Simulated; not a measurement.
The parent structure is InP in the zinc blende structure (space group F-43m, No. 216).

```
InP
1.0
    0.00000     2.95351     2.95351
    2.95351     0.00000     2.95351
    2.95351     2.95351     0.00000
P In
1 1
Direct
  0.75000   0.75000   0.75000
  0.00000   0.00000   0.00000
```

Cartesian axes are those of the cell as printed.

Level of theory: r2SCAN, PAW, cutoff 500 eV, without spin-orbit coupling.

One change was made to it. Results:

The gap character remains direct at Γ; the band gap falls by 0.12 eV (1.03 eV → 0.91 eV).

Task: Which change produced these results? (Uniaxial strain holds the other cell strains at zero; biaxial strain lets the cell relax out of the plane.)
A) uniaxial strain ε_yy = +4.13 %
B) isotropic strain −4.11 %
C) biaxial strain −2.22 %, plane normal [001]
D) uniaxial strain ε_xx = +1.56 %
E) isotropic strain −2.32 %

Result: D, uniaxial strain ε_xx = +1.56 %. For comparison, the band gap in the other runs: isotropic strain −4.11 % gives 1.75 eV; uniaxial strain ε_yy = +4.13 % gives 0.72 eV; isotropic strain −2.32 % gives 1.44 eV; biaxial strain −2.22 %, plane normal [001] gives 1.06 eV.

Relaxations keep the symmetry of their start, so a distortion to a lower symmetry or another phase is not found. At the isotropic strain of −4.11 % (a pressure of 11.4 GPa) the real material may have changed phase. Labels are those of the standard path for the cell's own space group.
